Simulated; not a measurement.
BaSnO3 (Pm-3m) under uniaxial stress along [111] (compression positive): band gap by PBEsol with spin-orbit coupling, rigid bands (plane waves, PAW). The unloaded cell, whose axes the loads refer to:

BaSnO$_{3}$ has the cubic space group Pm-3m (No. 221), the cubic perovskite structure, Pearson symbol cP5. Lattice parameters: a = b = c = 4.1219 Å, α = β = γ = 90.00°. Ba on 1b sees 12 O at 2.915 Å (cuboctahedral). Sn on 1a is coordinated by 6 O at 2.061 Å (octahedral). O on 3d sees 2 Sn at 2.061 Å and 4 Ba at 2.915 Å (octahedral). (Neighbours: up to the widest gap in distance over summed covalent radii, below 1.35, at either atom; cation-cation and far metal-metal contacts left out.)

| uniaxial stress along [111] (compression positive) (GPa) | volume per atom (Å³) | band gap (eV) |
|---|---|---|
| -2 | 14.07 | 0.79 |
| -1 | 14.04 | ? |
| 0 | 14.01 | 0.86 |
| 1 | 13.98 | 0.88 |
| 2 | 13.95 | 0.90 |

Task: Fit a straight line to band gap against the load over the rows given, and predict the row at -1 GPa.

Result: The means are x̄ = 0.250 GPa and ȳ = 0.8575; Σ(x − x̄)(y − ȳ) = 0.2425 and Σ(x − x̄)² = 8.750, so the slope is 27.7 meV per GPa, and the rows given lie within 9.4 meV of the line. At -1 GPa the line gives 0.82 eV; the calculation gives 0.83 eV, 0.86 % from it.

 Stresses and pressures are the targets of the relaxation. Gaps are resolved to about 0.01 eV. The structure type is held at every load. Geometry: cell and atoms relaxed with PBEsol.
